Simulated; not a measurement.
Take SiC (space group P6_3mc, No. 186; a = 3.0941 Å, c = 10.1293 Å) as the base. Axes: x lies along a and z along c of the hexagonal cell.

All numbers come from PBE, PAW, 420 eV (scalar-relativistic without spin-orbit coupling).

It is then changed as follows: a pure shear with ε_yz = ε_zy = -0.0020; the atoms relax in the strained cell.

What does the calculation give for the stress after the change?

The stress (xx, yy, zz, yz, xz, xy; compression positive) amounts to (0.00, 0.00, 0.01, 0.63, 0.00, 0.00) GPa.

What does the calculation give for the electron mass after the change?

The electron mass is 0.28 mₑ along x, 0.56 mₑ along y, 0.31 mₑ along z (at M).

The levels and masses belong to the bands next to the band gap. Effective masses come from finite differences of ±0.01 Å⁻¹. No phonon test of stability was made.
